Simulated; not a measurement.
Density of states of LiNbO$_{3}$ (R-3c) above the conduction band minimum, PBEsol, rigid bands run with an electronic-structure code; cell volume 105.8 Å³.

(energy from edge (eV), 10⁻³ states/eV/cell): (0.006, 189); (0.031, 435); (0.056, 685); (0.081, 996); (0.106, 1480); (0.131, 1480); (0.156, 1500); (0.181, 1520); (0.206, 1540); (0.231, 1610); (0.256, 1650); (0.281, 1690); (0.319, 1750); (0.344, 1780); (0.369, 1820); (0.394, 1860); (0.419, 1890); (0.444, 1930); (0.469, 1960); (0.494, 2010); (0.519, 2050); (0.544, 2080); (0.569, 2130); (0.594, 2170)

Question: What effective density of states at 300 K does this give (∫ g(E) exp(−E/k_BT) dE, both spins, divided by the cell's size)?

Answer: 9.6e19 cm⁻³, a density-of-states mass of 2.4 mₑ, valleys and band degeneracy included.

Spin-orbit coupling is left out. Geometry: cell and atoms relaxed with PBEsol.

Formula and space group known from diffraction (Crystallography Open Database): LiNbO3 (R-3c). This is the high-temperature paraelectric phase; at room temperature LiNbO3 is ferroelectric (R3c), so the 300 K here sets only the carriers' temperature.
